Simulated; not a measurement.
A slab with vacuum along the third vector:

```yaml
crystal:
  lattice:
    - [2.52547, 0.00000, 0.00000]
    - [-1.26273, 4.18801, 0.00000]
    - [0.00000, 0.00000, 27.50000]
  atoms:
    - { symbol: C, position: [0.74047, 0.48106, 0.30352] }
    - { symbol: C, position: [0.89721, 0.79426, 0.31435] }
    - { symbol: C, position: [0.45949, 0.91882, 0.33646] }
    - { symbol: C, position: [0.63642, 0.27262, 0.34718] }
    - { symbol: C, position: [0.18211, 0.36411, 0.37747] }
    - { symbol: C, position: [0.36299, 0.72600, 0.38767] }
    - { symbol: C, position: [0.90925, 0.81852, 0.41668] }
    - { symbol: C, position: [0.09109, 0.18215, 0.42651] }
    - { symbol: C, position: [0.63642, 0.27283, 0.45590] }
    - { symbol: C, position: [0.81808, 0.63618, 0.46577] }
    - { symbol: C, position: [0.36361, 0.72723, 0.49512] }
    - { symbol: C, position: [0.54548, 0.09095, 0.50488] }
    - { symbol: C, position: [0.09101, 0.18200, 0.53423] }
    - { symbol: C, position: [0.27267, 0.54535, 0.54410] }
    - { symbol: C, position: [0.81800, 0.63604, 0.57349] }
    - { symbol: C, position: [0.99984, 0.99966, 0.58332] }
    - { symbol: C, position: [0.54610, 0.09218, 0.61233] }
    - { symbol: C, position: [0.72698, 0.45407, 0.62253] }
    - { symbol: C, position: [0.27267, 0.54557, 0.65282] }
    - { symbol: C, position: [0.44961, 0.89936, 0.66354] }
    - { symbol: C, position: [0.01188, 0.02392, 0.68565] }
    - { symbol: C, position: [0.16862, 0.33712, 0.69648] }
```

Set-up: 22 atoms, 11.0 Å thick at the start; mesh 10x6x1; 0.025 eV smearing; dipole correction on; single point; on the structure that PBE left under its start's symmetry; no spin (no spin-polarised run to compare, though such a face may carry moments), no spin-orbit, no U. The slab shows no gap on its mesh.

Task: What ionisation potential (bulk valence edge below the top vacuum level) does r2SCAN, at the PBE geometry give?

Result: 7.18 eV

Task: Predict the work function of the top face from r2SCAN, at the PBE geometry.

Result: 5.81 eV

Task: Estimate the surface energy (mean of both faces) that r2SCAN, at the PBE geometry returns for this input.

Result: 398 meV/Å²
